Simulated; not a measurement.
Starting structure for the (110) surface of C54 TiSi2 in its 1x1 cell (cut with top plane 2 Si, bottom plane 2 Si), outermost plane spacing 0.68 Å in the ideal cut.

```yaml
crystal:
  lattice:
    - [4.78268, 0.00000, 0.00000]
    - [0.00000, 8.56099, 0.00000]
    - [0.00000, 0.00000, 28.00000]
  atoms:
    - { symbol: Si, position: [0.00373, 0.25000, 0.29027] }
    - { symbol: Si, position: [0.50373, 0.50000, 0.29027] }
    - { symbol: Ti, position: [0.74745, 0.00000, 0.31447] }
    - { symbol: Ti, position: [0.24745, 0.75000, 0.31447] }
    - { symbol: Si, position: [0.99117, 0.50000, 0.33867] }
    - { symbol: Si, position: [0.49117, 0.25000, 0.33867] }
    - { symbol: Si, position: [0.75118, 0.75000, 0.36448] }
    - { symbol: Si, position: [0.25118, 0.00000, 0.36448] }
    - { symbol: Ti, position: [0.49490, 0.50000, 0.38868] }
    - { symbol: Ti, position: [0.99490, 0.25000, 0.38868] }
    - { symbol: Si, position: [0.73862, 0.00000, 0.41288] }
    - { symbol: Si, position: [0.23862, 0.75000, 0.41288] }
    - { symbol: Si, position: [0.49862, 0.25000, 0.43870] }
    - { symbol: Si, position: [0.99862, 0.50000, 0.43870] }
    - { symbol: Ti, position: [0.24235, 0.00000, 0.46289] }
    - { symbol: Ti, position: [0.74235, 0.75000, 0.46289] }
    - { symbol: Si, position: [0.48607, 0.50000, 0.48709] }
    - { symbol: Si, position: [0.98607, 0.25000, 0.48709] }
    - { symbol: Si, position: [0.24607, 0.75000, 0.51291] }
    - { symbol: Si, position: [0.74607, 0.00000, 0.51291] }
    - { symbol: Ti, position: [0.98979, 0.50000, 0.53711] }
    - { symbol: Ti, position: [0.48979, 0.25000, 0.53711] }
    - { symbol: Si, position: [0.23352, 0.00000, 0.56130] }
    - { symbol: Si, position: [0.73352, 0.75000, 0.56130] }
    - { symbol: Si, position: [0.99352, 0.25000, 0.58712] }
    - { symbol: Si, position: [0.49352, 0.50000, 0.58712] }
    - { symbol: Ti, position: [0.73724, 0.00000, 0.61132] }
    - { symbol: Ti, position: [0.23724, 0.75000, 0.61132] }
    - { symbol: Si, position: [0.98096, 0.50000, 0.63552] }
    - { symbol: Si, position: [0.48096, 0.25000, 0.63552] }
    - { symbol: Si, position: [0.74097, 0.75000, 0.66133] }
    - { symbol: Si, position: [0.24097, 0.00000, 0.66133] }
    - { symbol: Ti, position: [0.48469, 0.50000, 0.68553] }
    - { symbol: Ti, position: [0.98469, 0.25000, 0.68553] }
    - { symbol: Si, position: [0.72841, 0.00000, 0.70973] }
    - { symbol: Si, position: [0.22841, 0.75000, 0.70973] }
```

Computed with PBE (plane waves to 420 eV, PAW).

Model: 36-atom slab, Si24Ti12, 11.7 Å thick at the start, 8x5x1 mesh, Fermi-Dirac 0.1 eV, dipole correction, all atoms relaxed; held to the start's symmetry, so lower structures may exist; no spin, no spin-orbit, no U.

Q: Which atoms move most when this structure relaxes, how far, and what energy is gained?

A: the energy falls by 0.67 eV. Moves over a fifth of the largest (Å, atoms counted from 1):

```csv
atom,Δx,Δy,Δz
Si1,0.22,-0.18,0.21
Si2,0.22,0.18,0.21
Si35,-0.22,0.18,-0.21
Si36,-0.22,-0.18,-0.21
Si7,-0.02,-0.05,-0.16
Si8,-0.02,0.05,-0.16
Si29,0.02,0.05,0.16
Si30,0.02,-0.05,0.16
Si5,0.12,-0.08,-0.03
Si6,0.12,0.08,-0.03
Si31,-0.12,0.08,0.03
Si32,-0.12,-0.08,0.03
Ti9,0.03,-0.01,0.08
Ti10,0.03,0.01,0.08
Ti27,-0.03,-0.01,-0.08
Ti28,-0.03,0.01,-0.08
```

Path of the relaxation:

```csv
step,E − E_final (eV),largest force component (eV/Å)
1,0.673,0.760
2,0.166,0.276
3,0.065,0.147
5,0.048,0.089
6,0.017,0.066
7,0.005,0.069
8,0.000,0.020
9,0.000,0.020
```
